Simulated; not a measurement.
Starting geometry of a relaxation of a model of amorphous Hf$_{18}$O$_{38}$Sn, as a machine-learned potential (CHGNet) left it. It is a model cell: composition and starting density were chosen by hand, and all elements were melted together.

```
CELL_PARAMETERS angstrom
      9.04474     0.00000     0.00000
      0.00000     9.04474     0.00000
      0.00000     0.00000     9.04474
ATOMIC_POSITIONS crystal
  Hf 0.42220 0.80910 0.97212
  Hf 0.41743 0.14211 0.15154
  Hf 0.44866 0.52556 0.43894
  Hf 0.09623 0.59661 0.73609
  Hf 0.59025 0.46819 0.09880
  Hf 0.85852 0.14921 0.85269
  Hf 0.96265 0.98957 0.48971
  Hf 0.75715 0.44139 0.67967
  Hf 0.07378 0.98975 0.08771
  Hf 0.90209 0.63230 0.02563
  Hf 0.31109 0.88819 0.60291
  Hf 0.56502 0.14930 0.54278
  Hf 0.21497 0.25026 0.42419
  Hf 0.80528 0.25178 0.26993
  Hf 0.71324 0.78893 0.67360
  Hf 0.07647 0.66639 0.40317
  Hf 0.25251 0.22005 0.78882
  Hf 0.22664 0.45628 0.12334
  O  0.61917 0.23790 0.12508
  O  0.59455 0.83592 0.84934
  O  0.73425 0.05767 0.38021
  O  0.54913 0.89771 0.53282
  O  0.83110 0.79293 0.45812
  O  0.60607 0.59836 0.60167
  O  0.16520 0.07820 0.57556
  O  0.08070 0.11206 0.87492
  O  0.41429 0.32315 0.54205
  O  0.98503 0.20508 0.40166
  O  0.42513 0.38915 0.24346
  O  0.96613 0.53750 0.54982
  O  0.06113 0.60540 0.19204
  O  0.78641 0.77742 0.13210
  O  0.35202 0.30039 0.97036
  O  0.03323 0.81495 0.97635
  O  0.84435 0.98684 0.69135
  O  0.29628 0.75453 0.77987
  O  0.67168 0.23041 0.72580
  O  0.87118 0.65372 0.78338
  O  0.31221 0.70954 0.45276
  O  0.08978 0.80842 0.59103
  O  0.69466 0.33701 0.45625
  O  0.20791 0.47047 0.37215
  O  0.81080 0.45164 0.16188
  O  0.09926 0.51427 0.94178
  O  0.19844 0.40295 0.68052
  O  0.40712 0.07424 0.70946
  O  0.67100 0.49544 0.89739
  O  0.29429 0.98784 0.02625
  O  0.51630 0.92624 0.15905
  O  0.19206 0.22458 0.19421
  O  0.39072 0.10597 0.37309
  O  0.06804 0.90353 0.30400
  O  0.39070 0.60584 0.05488
  O  0.58299 0.62121 0.28795
  O  0.92302 0.34098 0.78623
  O  0.88636 0.12209 0.08233
  Sn 0.66282 0.83866 0.30667
```

These are PBE, scalar-relativistic without spin-orbit coupling (plane waves to 420 eV, PAW) values and carry that method's errors. Sampling: the zone centre alone; Fermi-Dirac width 0.02 eV; no spin polarisation. The cell may change its shape at fixed volume.

Neighbours within Hf-Hf 3.34 Å, Hf-O 2.82 Å, Hf-Sn 3.20 Å, O-O 1.58 Å, O-Sn 2.46 Å, Sn-Sn 3.06 Å count as bonded. Two cations that share two anions don't count as bonded, nor two that share one unless they lie closer than Hf-Hf 3.25 Å, Hf-Sn 3.11 Å, Sn-Sn 2.97 Å.

### Question
What does the relaxation do?

### Answer
The energy falls by 33 meV/atom in 34 steps, and the largest force component goes from 0.55 to 0.016 eV/Å. Self-consistency was reached. Stress components of up to 0.2 GPa stay. Mean coordination at one set of cut-offs (metal atoms count anions alone where O, N, F or Cl are present): Hf 6.39 to 6.39, O 3.18 to 3.16, Sn 6.00 to 5.00.

### Question
How do the atoms move (Å, apart from the cell's own change and a common shift)?

### Answer

| atom | dx | dy | dz |
|---|---|---|---|
| O43 | 1.30 | -0.12 | -0.04 |
| O34 | -0.98 | 0.46 | -0.08 |
| O31 | 0.46 | 0.92 | -0.16 |
| O32 | -0.25 | -0.83 | 0.46 |
| O47 | 0.08 | 0.21 | 0.81 |
| Hf3 | -0.40 | 0.13 | 0.71 |
| O54 | -0.57 | 0.10 | 0.49 |
| Hf5 | -0.20 | 0.37 | 0.58 |
| O46 | -0.14 | -0.35 | 0.52 |
| Hf18 | -0.24 | 0.58 | 0.13 |
| O19 | -0.05 | 0.33 | 0.53 |
| Hf14 | 0.31 | -0.13 | -0.52 |
| O50 | -0.06 | -0.59 | -0.16 |
| O33 | 0.37 | -0.34 | -0.27 |
| O29 | -0.47 | -0.17 | -0.27 |
| O45 | 0.44 | 0.36 | 0.02 |
| Hf8 | 0.20 | -0.05 | -0.50 |
| O52 | -0.53 | -0.03 | 0.05 |
| Hf13 | 0.13 | -0.16 | -0.44 |
| Hf12 | 0.25 | 0.01 | -0.40 |
| O23 | -0.39 | -0.08 | 0.25 |
| O22 | -0.10 | 0.15 | 0.42 |
| O24 | -0.13 | -0.23 | 0.36 |
| Hf1 | 0.05 | 0.32 | -0.28 |
| O49 | 0.29 | 0.14 | -0.22 |
| O44 | -0.10 | 0.37 | 0.05 |
| O37 | 0.15 | -0.16 | -0.27 |
| O20 | 0.28 | 0.02 | 0.19 |
| O48 | -0.06 | -0.25 | 0.18 |
| Hf6 | 0.15 | -0.21 | -0.15 |
| O39 | -0.19 | 0.16 | 0.17 |
| Hf17 | 0.23 | -0.03 | -0.16 |
| O41 | 0.16 | 0.15 | -0.18 |
| Hf10 | -0.19 | -0.03 | -0.17 |
| O28 | 0.10 | -0.07 | -0.22 |
| Hf9 | 0.02 | -0.24 | 0.06 |
| O27 | -0.01 | -0.23 | -0.08 |
| O38 | -0.04 | -0.17 | -0.16 |
| O53 | 0.06 | 0.22 | 0.01 |
| Hf15 | -0.12 | -0.03 | 0.19 |
| O56 | -0.06 | 0.01 | -0.21 |
| O51 | 0.07 | -0.20 | 0.01 |
| O55 | 0.14 | 0.07 | -0.14 |
| O30 | 0.06 | -0.11 | -0.17 |
| O26 | 0.14 | 0.05 | -0.09 |
| O35 | 0.07 | -0.03 | -0.15 |
| O40 | -0.07 | -0.10 | -0.09 |
| Sn57 | 0.02 | -0.12 | -0.10 |
| Hf16 | 0.02 | 0.09 | -0.12 |
| Hf11 | -0.02 | 0.13 | 0.01 |
| Hf7 | -0.10 | -0.07 | 0.01 |
| Hf4 | -0.02 | -0.10 | -0.06 |
| O36 | -0.04 | -0.11 | -0.02 |
| O42 | -0.07 | 0.04 | -0.08 |
| Hf2 | -0.06 | -0.01 | -0.10 |
| O25 | 0.07 | 0.05 | -0.08 |
| O21 | 0.04 | -0.05 | -0.09 |
